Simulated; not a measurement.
Consider SrCl₂ in the fluorite structure (space group Fm-3m, No. 225; a = 7.041 Å).

Structures relaxed with PBE/PAW, spin-orbit coupling left out.

Base:

Simulated powder pattern, Cu Kα1, λ = 1.54056 Å (kinematic, ideal powder, no thermal factors, no anomalous dispersion; the 14 strongest lines at most, above 2 %, up to 2θ = 90°):

| 2θ (°) | I/Imax (%) | hkl |
|---|---|---|
| 21.85 | 74 | (111) |
| 36.05 | 100 | (220) |
| 42.55 | 39 | (311) |
| 51.90 | 16 | (400) |
| 56.96 | 16 | (331) |
| 64.82 | 32 | (422) |
| 69.29 | 12 | (511) |
| 76.47 | 10.0 | (440) |
| 80.66 | 12 | (531) |
| 87.56 | 15 | (620) |

After one change:

Simulated powder pattern, Cu Kα1, λ = 1.54056 Å (kinematic, ideal powder, no thermal factors, no anomalous dispersion; the 14 strongest lines at most, above 2 %, up to 2θ = 90°):

```json
[
 {"2θ (°)": "22.53", "I/Imax (%)": "76"},
 {"2θ (°)": "37.20", "I/Imax (%)": "100"},
 {"2θ (°)": "43.93", "I/Imax (%)": "39"},
 {"2θ (°)": "53.63", "I/Imax (%)": "16"},
 {"2θ (°)": "58.89", "I/Imax (%)": "16"},
 {"2θ (°)": "67.08", "I/Imax (%)": "32"},
 {"2θ (°)": "71.75", "I/Imax (%)": "12"},
 {"2θ (°)": "79.28", "I/Imax (%)": "10"},
 {"2θ (°)": "83.71", "I/Imax (%)": "12"}
]
```

**Question.** Name the change that was made.
A. isotropic strain −3.00 %
B. isotropic strain +3.00 %
C. isotropic strain +1.50 %
D. isotropic strain +1.00 %

**Answer.** A, isotropic strain −3.00 %. Its volume per atom is 26.55 Å³ against 29.09 Å³, and its space group is Fm-3m (No. 225).

Whether these cells are dynamically stable was not tested.
